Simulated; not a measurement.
The parent structure is RbCaH3 in the cubic perovskite structure (space group Pm-3m, No. 221; a = 4.4716 Å). Axes: x, y, z lie along the cube axes.

Computed with plane-wave PAW DFT at the PBEsol level (unnamed code 420 eV), no spin-orbit coupling.

A first run, uniaxial strain ε_xx = +2.11 %, gives secant values C11 ≈ 52 GPa and C12 ≈ 10 GPa from its stress. A second run applies isotropic strain −0.81 %.

**Question.** What does linear elasticity predict for the bulk modulus −ΔP/(ΔV/V₀) in the second run, and what does the run give?

**Answer.** Linear elasticity: (C11 + 2 C12)/3 = 24 GPa. The run gives 27 GPa; any difference comes from nonlinear terms at these strains and numerical noise.

Stability against distortions was not tested. Many cubic perovskites are stable only at high temperature; tilts and polar distortions were not tested.
